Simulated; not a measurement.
Given:

```yaml
crystal:
  lattice:
    - [4.21557, 0.00000, 0.00000]
    - [2.10778, 3.65079, 0.00000]
    - [2.10778, -1.21693, 3.55794]
  atoms:
    - { symbol: Hg, position: [0.99431, 0.00285, 0.00854] }
    - { symbol: Se, position: [0.50569, 0.24715, 0.74146] }
```

No spin polarisation.

Level of theory: LDA (PAW, no SOC). Γ-centred 9×9×9 mesh, Fermi–Dirac width 0.05 eV.

Question: Predict the band gap.

Answer: Zero.

Question: What pressure (mean of the normal stresses, compression positive) does the calculation give?

Answer: 1.0 GPa.

The mesh was chosen for an insulator and is coarse for the gapless case. With Hg present, leaving out spin-orbit coupling can change the band edges. The cells carry an imposed strain or load. Whether these cells are dynamically stable was not tested. All final runs are without spin polarisation. The cell was made from HgSe in the zinc blende structure (space group F-43m, No. 216) by this change: biaxial strain −1.67 %, plane normal [111], relaxed out of plane. Unstrained zinc blende HgSe is itself known as a semimetal with inverted bands, so a zero gap is not in itself a sign of the functional's error.
